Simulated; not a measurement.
System: cubic perovskite CsCaF3. Method: r²SCAN+SOC (PAW).

Run with plane-wave cutoff 560 eV, 8×8×8 k mesh, Fermi–Dirac smearing 0.01 eV, PAW data made under PBE.

Equation-of-state points:

```tsv
V (Å³/atom)	E − E_lowest (meV/atom)	P (GPa)
17.324	12.81	3.94
17.693	5.46	2.47
18.061	1.32	1.16
18.430	0.00	0.00
18.799	1.23	-1.04
19.167	4.69	-1.96
19.536	10.18	-2.79
```

Estimate the bulk modulus and its pressure derivative from these points.

V0 = 18.430 Å³/atom, B0 = 54.9 GPa, B′ = 4.7 (fit to the energies at full precision).

Measured, for comparison: bulk modulus 50.9 GPa (room temperature, not corrected to a static lattice; as tabulated in Vaitheeswaran et al. (2016), arXiv:1609.00541). Computed less measured: bulk modulus +8 % (against room or unstated temperature, where such soft solids are markedly softer).

Note: the relaxation could not lower the start's symmetry, so the cell can be a saddle point above a distorted one.

The computed numbers hold no vibrational or temperature effects.

The result took roughly 23 core-minutes.

The program is a first-principles code.
